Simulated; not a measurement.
Take HfS2 in the CdI2 type structure (space group P-3m1, No. 164; a = 3.547 Å, c = 5.577 Å; layered, stacked along the Cartesian z axis) as the base. Axes: x lies along a and z along c of the hexagonal cell.

The values are results of PBEsol-D3(BJ), PAW, 420 eV (scalar-relativistic without spin-orbit coupling), not measurements.

Strains are applied to the cell and any free atomic positions relax.

One change was made to it. Results:

| quantity | base | after |
|---|---|---|
| smallest direct gap | 1.50 eV | 1.48 eV |
| band gap | 0.45 eV | 0.41 eV |
| hole mass | 0.18 mₑ along c, 3.0 mₑ across (at Γ) | 0.17 mₑ along z, 2.4 mₑ across (at Γ) |

Task: Name the change that was made.
(A) uniaxial strain ε_zz = −2.00 %
(B) uniaxial strain ε_zz = −2.50 %
(C) uniaxial strain ε_zz = −3.00 %
(D) uniaxial strain ε_zz = −0.50 %

Result: D, uniaxial strain ε_zz = −0.50 %. For comparison, the band gap in the other runs: uniaxial strain ε_zz = −3.00 % gives 0.26 eV; uniaxial strain ε_zz = −2.00 % gives 0.32 eV; uniaxial strain ε_zz = −2.50 % gives 0.29 eV.

Spin-orbit coupling, missing from the scalar runs, can matter with Hf. Masses are band curvatures over ±0.01 Å⁻¹ around the edge. Whether these cells are dynamically stable was not tested. A zero or small gap of HfS2 under uniaxial strain ε_zz = −3.00 % and HfS2 under uniaxial strain ε_zz = −2.50 % can be the functional's error rather than a property of the material.
